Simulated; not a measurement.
Input and output of a relaxation of cell and atoms for Sr4Se3S (R-3m, 8 atoms in the cell).

Computed with PBEsol, PAW files made with PBE (plane waves).

```
Sr4Se3S
1.0
    2.23638     1.29118    14.61752
   -2.23638     1.29118    14.61752
    0.00000    -2.58235    14.61752
Sr Se S
4 3 1
Direct
  0.87571   0.87571   0.87571
  0.12429   0.12429   0.12429
  0.37289   0.37289   0.37289
  0.62711   0.62711   0.62711
  0.25143   0.25143   0.25143
  0.74857   0.74857   0.74857
  0.50000   0.50000   0.50000
  0.00000   0.00000   0.00000
```

Reference input (self-consistent single point, DFT, PBEsol, plane waves, PAW files made with PBE): basis.ecutwfc = 420 eV; kpoints.mp_grid.grid = 3 3 3; hamiltonian.xc = pbesol; hamiltonian.pseudopotentials = {kind: paw} (the program's default PAW files); scf.occupations.method = fermi_dirac; scf.occupations.width = 0.02 eV. This run's input differs from it in these lines:

```diff
@@ -24,2 +24,4 @@
   occupations: { method: fermi_dirac, width: 0.02 }
+relax:
+  cell: {}
 output:
```

Output, abridged:

```
   [... SCF lines of the steps left out ...]
relax step   1: F+E_penalty+E_count = -31142.95212970 eV  Δ(F+E_penalty+E_count) = +0.000e0 eV  max|allowed force component| = 2.709e-2 eV/Å  Δτ_max = 0.0000 Å  P = -3.407 GPa  Ω = 253.254 Å³  (10 SCF iters, dr2 threshold 1.00e-7 eV, accepted)
relax step   2: F+E_penalty+E_count = -31143.16514526 eV  Δ(F+E_penalty+E_count) = -2.130e-1 eV  max|allowed force component| = 7.510e-2 eV/Å  Δτ_max = 0.0120 Å  P = +1.531 GPa  Ω = 225.144 Å³  energy of the carried Pulay correction = +8.966e-4 eV  [...]
   [... lines left out ...]
relax step   5: F+E_penalty+E_count = -31143.19785708 eV  Δ(F+E_penalty+E_count) = -3.287e-4 eV  max|allowed force component| = 4.334e-4 eV/Å  Δτ_max = 0.0071 Å  P = -0.002 GPa  Ω = 232.080 Å³  energy of the carried Pulay correction = +6.657e-4 eV  [...]
relax step   6: F+E_penalty+E_count = -31143.19713761 eV  Δ(F+E_penalty+E_count) = +7.195e-4 eV  max|allowed force component| = 4.265e-4 eV/Å  Δτ_max = 0.0000 Å  P = -0.001 GPa  Ω = 232.080 Å³  stress off target by 9.76e-3 GPa  SCF on the basis [...]
basis re-selected at this cell: Δ(F+E_penalty+E_count) = +7.195e-4 eV, ΔP = +0.001 GPa vs the last step
the relaxation is at rest under the 12 symmetry operations that the run kept from its start: a minimum is not shown …
Free energy (F): -31143.197138 eV
Internal energy: -31143.197138 eV  (E = F + TS)
E sigma→0 (E₀):  -31143.197138 eV
Fermi energy:    7.697714 eV
--- Forces (eV/Å), atoms counted from 1 ---
  atom   1  Sr    -0.00000000     0.00000000    -0.00003929
  atom   2  Sr    -0.00000000    -0.00000000     0.00003929
   [... lines left out ...]
  cell:  # Å, volume = 232.0796 Å³
   [... lines left out ...]
    - { symbol: Sr, position: [0.6270714799893462, 0.6270714799893462, 0.6270714799893462] }
    - { symbol: Se, position: [0.2513701185193991, 0.2513701185193991, 0.2513701185193991] }
    - { symbol: Se, position: [0.748629881480601, 0.7486298814806012, 0.7486298814806011] }
    - { symbol: Se, position: [0.49999999999999994, 0.5, 0.5] }
    - { symbol: S, position: [9.88952227633186e-21, 9.889522276332997e-21, 9.889522276332435e-21] }
```

The run converged. 

Summary of the result:
- Free energy E − TS (on the zero of these files) = -31143.1971 eV
- Top of the valence band (on the code's own zero) = 6.51 eV
- Gap on the k-point mesh = 2.40 eV
- Pressure = 0.00 GPa
- Final cell = a = 14.332 Å, b = 14.332 Å, c = 14.332 Å, α = 17.49°, β = 17.49°, γ = 17.49°
- Final volume per atom = 29.01 Å³
- Relaxation steps = 6

The starting cell comes from a database of computed structures (which also holds hypothetical and non-ambient phases and stackings), without a prior relaxation at this level. Its lattice was rescaled by a random factor within 2.5 % of one. The relaxation keeps the symmetry of its start, so its end need not be a minimum. The program's pressure includes its estimate of the finite-basis (Pulay) stress.

Keys are those of the program.
